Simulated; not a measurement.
Results of r²SCAN (PAW) for AlB2-type AlB₂.

Numerical settings: plane-wave cutoff 600 eV, 24×24×20 k mesh (along the axes of the cell as run), Fermi–Dirac smearing of a width set by the program, scalar-relativistic PAW data made under PBE.

Cell (relaxed at this level):

```
CELL_PARAMETERS angstrom
      2.99264     0.00000     0.00000
     -1.49632     2.59170     0.00000
      0.00000     0.00000     3.27037
ATOMIC_POSITIONS crystal
  Al 0.00000 0.00000 0.00000
  B  0.66667 0.33333 0.50000
  B  0.33333 0.66667 0.50000
```

Predict the elastic constant C13, polycrystal shear modulus (Hill average), elastic constant C66, Young modulus, Voigt–Reuss–Hill bulk modulus, elastic constant C11, elastic constant C12, elastic constant C33 and elastic constant C44.


elastic constant C13: 3.24 GPa
polycrystal shear modulus (Hill average): 122 GPa
elastic constant C66: 244 GPa
Young modulus: 302 GPa
Voigt–Reuss–Hill bulk modulus: 193 GPa
elastic constant C11: 587 GPa
elastic constant C12: 98.8 GPa
elastic constant C33: 407 GPa
elastic constant C44: 40.4 GPa

Elastic constants are with the ions relaxed.

The program is a code for electronic structure.
